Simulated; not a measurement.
SrO under load (space group R-3m), PBE, rigid bands. Condition of this run: biaxial stress in (111) of 1.8 GPa (compression positive) (the target of the relaxation). Band gap 3.29 eV, N_c = 3.42e19 cm⁻³ and N_v = 2.04e20 cm⁻³ at 300 K, conductivity masses of 0.515 mₑ (electrons) and 1.42 mₑ (holes). Take k_BT = 0.02585 eV.

A film of it is 3 nm thick. Estimate the confinement energies in an infinite well.

ħ²π²/(2m t²) = 0.376 eV·nm²/(m/mₑ × t²) gives 81.1 meV for electrons and 29.4 meV for holes, so the gap would widen to about 3.40 eV. Finite barriers and nonparabolic bands lower this, and with several valleys or bands the heaviest mass along the normal sets the lowest level, not this average.

What thermal injection velocity √(2k_BT/πm) limits a ballistic channel?

7.50e6 cm/s for electrons and 4.51e6 cm/s for holes, a ratio of √(m_h/m_e) = 1.66, for dilute carriers.

Find the intrinsic carrier density and the intrinsic Fermi level.

n_i = √(N_c N_v) exp(−E_g/2k_BT) = 8.35e19 × exp(−63.63) = 1.9e-8 cm⁻³. The level lies (k_BT/2) ln(N_v/N_c) = 23 meV from mid-gap (positive towards the conduction band). Each 0.1 eV added to the gap lowers n_i by a factor of 6.9.

Rigid bands with the computed gap; masses take one relaxation time for all states. Spin-orbit coupling is left out; where it splits the top of the valence band, N_v and the p-type Seebeck coefficient come out somewhat high without it. Geometry: cell and atoms relaxed with PBEsol.
